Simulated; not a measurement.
Cell and atoms of amorphous carbon (C$_{48}$):

```yaml
crystal:
  lattice:
    - [7.78697, 0.00000, 0.00000]
    - [0.00000, 7.78697, 0.00000]
    - [0.00000, 0.00000, 7.78697]
  atoms:
    - { symbol: C, position: [0.41501, 0.11120, 0.38501] }
    - { symbol: C, position: [0.81888, 0.50846, 0.02442] }
    - { symbol: C, position: [0.69338, 0.22110, 0.73232] }
    - { symbol: C, position: [0.56428, 0.37505, 0.19788] }
    - { symbol: C, position: [0.29332, 0.43574, 0.34035] }
    - { symbol: C, position: [0.61388, 0.90084, 0.53821] }
    - { symbol: C, position: [0.80545, 0.47645, 0.35557] }
    - { symbol: C, position: [0.70161, 0.52795, 0.63588] }
    - { symbol: C, position: [0.46037, 0.69781, 0.31574] }
    - { symbol: C, position: [0.13724, 0.52900, 0.33226] }
    - { symbol: C, position: [0.78261, 0.37676, 0.73309] }
    - { symbol: C, position: [0.59663, 0.74710, 0.43092] }
    - { symbol: C, position: [0.52773, 0.49733, 0.90469] }
    - { symbol: C, position: [0.30661, 0.26500, 0.44093] }
    - { symbol: C, position: [0.98932, 0.25275, 0.39224] }
    - { symbol: C, position: [0.74565, 0.81167, 0.98847] }
    - { symbol: C, position: [0.16214, 0.20328, 0.00468] }
    - { symbol: C, position: [0.14489, 0.69250, 0.24435] }
    - { symbol: C, position: [0.68007, 0.90504, 0.71107] }
    - { symbol: C, position: [0.44800, 0.50977, 0.29221] }
    - { symbol: C, position: [0.41049, 0.31878, 0.59225] }
    - { symbol: C, position: [0.61184, 0.60539, 0.77728] }
    - { symbol: C, position: [0.98528, 0.43532, 0.36871] }
    - { symbol: C, position: [0.30099, 0.36782, 0.72478] }
    - { symbol: C, position: [0.75716, 0.99767, 0.99165] }
    - { symbol: C, position: [0.90210, 0.39422, 0.88663] }
    - { symbol: C, position: [0.63172, 0.46978, 0.04152] }
    - { symbol: C, position: [0.99778, 0.76890, 0.16122] }
    - { symbol: C, position: [0.71276, 0.59610, 0.47435] }
    - { symbol: C, position: [0.30349, 0.78663, 0.24779] }
    - { symbol: C, position: [0.44978, 0.23431, 0.12595] }
    - { symbol: C, position: [0.12694, 0.22491, 0.52199] }
    - { symbol: C, position: [0.85568, 0.68981, 0.07491] }
    - { symbol: C, position: [0.71706, 0.05684, 0.81833] }
    - { symbol: C, position: [0.55219, 0.20835, 0.61630] }
    - { symbol: C, position: [0.67603, 0.76402, 0.82603] }
    - { symbol: C, position: [0.52876, 0.06153, 0.51023] }
    - { symbol: C, position: [0.84837, 0.06145, 0.14619] }
    - { symbol: C, position: [0.13596, 0.28094, 0.69724] }
    - { symbol: C, position: [0.30295, 0.95266, 0.16486] }
    - { symbol: C, position: [0.00073, 0.95265, 0.14242] }
    - { symbol: C, position: [0.04250, 0.28378, 0.87089] }
    - { symbol: C, position: [0.32317, 0.28450, 0.00556] }
    - { symbol: C, position: [0.84260, 0.18991, 0.27245] }
    - { symbol: C, position: [0.72457, 0.32994, 0.28824] }
    - { symbol: C, position: [0.36751, 0.41351, 0.88486] }
    - { symbol: C, position: [0.42908, 0.07829, 0.20533] }
    - { symbol: C, position: [0.15204, 0.03707, 0.09804] }
```

Method: PBE-D3(BJ), scalar-relativistic without spin-orbit coupling (plane waves to 420 eV, PAW). Neutral PBE cell, which sets geometry, pressure and energy: sampling: a 2×2×2 Γ-centred mesh; Fermi-Dirac width 0.05 eV; no spin polarisation.

A CHGNet melt-quench gave the starting glass, which DFT then relaxed. The hot cell started wider than the set density and was brought back towards it in steps. It is the lowest in DFT energy of 2 quenches. It is a model cell: composition and starting density were chosen by hand, and all elements were melted together. The geometry includes D3(BJ) dispersion. Its density started from a set value of 2.04 and ended at 2.03 g/cm³. The quench (nominally 410 K/ps over its main leg) was far faster than any real one, so the model tends to hold more defects than a real film. A cell of this size samples the disorder only roughly. The volume was free in the relaxation, at fixed shape.

Question: Give the pressure, the energy against reference phases and the spacing of the highest filled and lowest empty levels.

Answer: 
The pressure on a 2×2×2 Γ-centred mesh comes out as 0.07 GPa. The largest force and stress component on that mesh (the relaxation ran on one k-point at (1/4, 1/4, 1/4)) is 0.62 eV/Å and 3.5 GPa and the energy relative to graphite (lowest mix at this level among the phases computed, not always the ambient ones) is 0.699 eV/atom. The gap on a 2×2×2 Γ-centred mesh (PBE) is within the smearing (under twice its width).

Question: At PBE and the zone centre, how localised are the states just below and above the Fermi level (participation number: the atoms over which a state spreads)?

Answer: The highest filled state is spread over 22.5 atoms' worth, largest on C22, with weights by element (charge in smoothed Voronoi cells) C 1.00. The lowest empty state is spread over 24.8 atoms' worth, largest on C1, with weights by element (charge in smoothed Voronoi cells) C 1.00.

The levels at the Fermi energy are partly filled. A closed spacing in one fast-quenched cell at PBE doesn't show the material to be a metal.

Bonds are counted up to C-C 1.74 Å.
